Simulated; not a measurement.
**MoS2 with two functionals, uniaxial strain ε_xx = +0.25 %**

Start from MoS2 in the 3R-MoS2 type structure (space group R3m, No. 160; layered, stacked along the Cartesian z axis).

```xyz
3
Lattice="1.5766 0.9102 5.9971 -1.5766 0.9102 5.9971 0.0000 -1.8204 5.9971" Properties=species:S:1:pos:R:3 pbc="T T T"
Mo     0.0000     0.0000     0.0003
S      0.0000     0.0000    13.5573
S      0.0000     0.0000    10.4302
```

Cartesian axes are those of the cell as printed.

(Cell as relaxed with PBE-D3(BJ).)

Levels (PAW): PBE-D3(BJ) (420 eV, scalar-relativistic without spin-orbit coupling); r2SCAN+rVV10 (500 eV, no SOC).

Each level relaxes its own structure.

```
base                 PBE-D3(BJ)  r2SCAN+rVV10
-------------------  ----------  ------------
volume per atom        17.21 Å³      18.03 Å³
lattice parameter a     3.153 Å       3.175 Å
band gap                0.77 eV       1.02 eV
```

The change: the cell is stretched by 0.25 % along x with no lateral relaxation, atoms relaxed at fixed cell.

```json
[
 {"quantity": "hole mass", "PBE-D3(BJ)": "1.0 mₑ along k, 0.59 mₑ across (at T)", "r2SCAN+rVV10": "0.85 mₑ along k, 0.68 mₑ across (at T)"},
 {"quantity": "shift of the gap caused by the change", "PBE-D3(BJ)": "0.00 eV", "r2SCAN+rVV10": "-0.03 eV"},
 {"quantity": "band gap", "PBE-D3(BJ)": "0.77 eV", "r2SCAN+rVV10": "1.00 eV"},
 {"quantity": "stress (xx, yy, zz, yz, xz, xy; compression positive)", "PBE-D3(BJ)": "(-0.57, -0.14, -0.03, -0.01, 0.00, 0.00) GPa", "r2SCAN+rVV10": "(-0.58, -0.15, -0.03, -0.01, 0.00, 0.00) GPa"},
 {"quantity": "smallest direct gap", "PBE-D3(BJ)": "1.75 eV", "r2SCAN+rVV10": "1.78 eV"}
]
```

PBE-D3(BJ)'s shift of the gap caused by the change lies 0.03 eV above r2SCAN+rVV10's; PBE-D3(BJ)'s band gap lies 0.23 eV below r2SCAN+rVV10's; PBE-D3(BJ)'s smallest direct gap lies 0.03 eV below r2SCAN+rVV10's. Neither level is exact; r2SCAN+rVV10 is the comparison here, not a measurement.

Effective masses come from finite differences of ±0.01 Å⁻¹. Along k means along the line from Γ to the band edge. Semilocal Kohn–Sham gaps tend to fall short of experiment. Stability against distortions was not tested.
